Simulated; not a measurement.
Mo vacancy + Co on the Mo site (V_Mo+Co_Mo) (bcc Mo host)

The numbers are results of PBE, PAW (plane waves to 420 eV), not measurements. Set-up: 54-site cell; 4×4×4 shifted k-points; start: the Mo site; Mo 2.74 Å away; no Hubbard U; energies good to tenths of an eV; the relaxation kept the symmetry of the starting site; relaxed from one start, so a lower configuration may exist.

Neighbours after relaxation, in Å: of the emptied site: Mo 2.69, Mo 2.69, Mo 2.69, Mo 2.72, Mo 2.72, Mo 2.72, Mo 2.73, Co 2.78 (the shell may go on); of the Co atom: Mo 2.70, Mo 2.71, Mo 2.71, Mo 2.71, Mo 2.73, Mo 2.73, Mo 2.73.

Formation energies E_f are those of the neutral cell. Chemical conditions: host crystal and elements as references (Δμ(Mo) = 0.00 eV, Δμ(Co) = 0.00 eV; Co taken from its element, since no compound that bounds it was computed at this level; only phases computed here count, gases as isolated molecules at 0 K). Reference phases: Co: hcp Co, ferromagnetic, Mo: bcc Mo.

The name describes the start; the neighbours show where the atoms ended.

| charge | moment (μB) | largest move off a lattice site (Å) | E_f, host crystal and elements as references (eV) |
|---|---|---|---|
| 0 | 1.51 | 0.05 | 3.61 |

The host is a metal, so a fractional moment is normal and the defect has no charge levels in a gap.

All states together cost very roughly 6 core-hours.
